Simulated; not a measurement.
ZnTe under load (space group Imm2), the program with PBEsol with spin-orbit coupling, rigid bands. Condition of this run: uniaxial stress along [110] of -2 GPa (compression positive) (the target of the relaxation). Band gap 0.81 eV, N_c = 5.56e17 cm⁻³ and N_v = 4.51e18 cm⁻³ at 300 K, conductivity masses along x (a = (0.05, 3.08, 2.98) Å; b = (3.08, 0.05, 2.98) Å; c = (3.13, 3.13, 0.00) Å) of 0.0844 mₑ (electrons) and 0.338 mₑ (holes). Take k_BT = 0.02585 eV.

Question: What thermal injection velocity √(2k_BT/πm) limits a ballistic channel along the direction named?

Answer: 1.85e7 cm/s for electrons and 9.25e6 cm/s for holes, a ratio of √(m_h/m_e) = 2.00, for dilute carriers.

Question: Find the intrinsic carrier density and the intrinsic Fermi level.

Answer: n_i = √(N_c N_v) exp(−E_g/2k_BT) = 1.58e18 × exp(−15.67) = 2.5e11 cm⁻³. The level lies (k_BT/2) ln(N_v/N_c) = 27 meV from mid-gap (positive towards the conduction band). Each 0.1 eV added to the gap lowers n_i by a factor of 6.9.

Rigid bands with the computed gap, which PBEsol puts far below ZnTe's real one, so the real intrinsic density is many orders of magnitude lower; masses take one relaxation time for all states.
